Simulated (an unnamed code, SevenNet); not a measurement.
For Hf₂Si (I4/mcm, No. 140, 6 atoms in the cell; start mp-9938), the machine-learned potential SevenNet-l3i5 (trained on PBE and PBE+U data) gives:

```
Property                                 Value
------------------------------  --------------
equilibrium lattice constant a         6.585 Å
c axis length                          5.183 Å
formation enthalpy              -0.741 eV/atom
```

Q: What does r²SCAN+rVV10 in the unnamed code (plane waves, PAW) give for the same quantities?

A: 
- lattice constant a: 6.541 Å (falls by 0.7 %)
- lattice parameter c: 5.155 Å (decreases by 0.5 %)
- formation enthalpy: -0.810 eV/atom (moves by -0.069 eV/atom)

Changes are worked out from the printed values.

Unless a cell is named, each level is at its own relaxed cell (SevenNet-l3i5 18.73, r²SCAN+rVV10 18.38 Å³/atom).

Levels without +SOC leave out spin–orbit coupling, which shifts energies and cells of such heavy elements.

Caveats: the relaxation could not lower the start's symmetry, so the cell can be a saddle point above a distorted one (SevenNet-l3i5, r²SCAN+rVV10). The unnamed code's density-functional and Hartree–Fock values are scalar-relativistic unless marked +SOC, with PAW data made under PBE.

A start named mp-… is a Materials Project structure, which need not be a measured phase.

The unnamed code is a program for electronic structure.
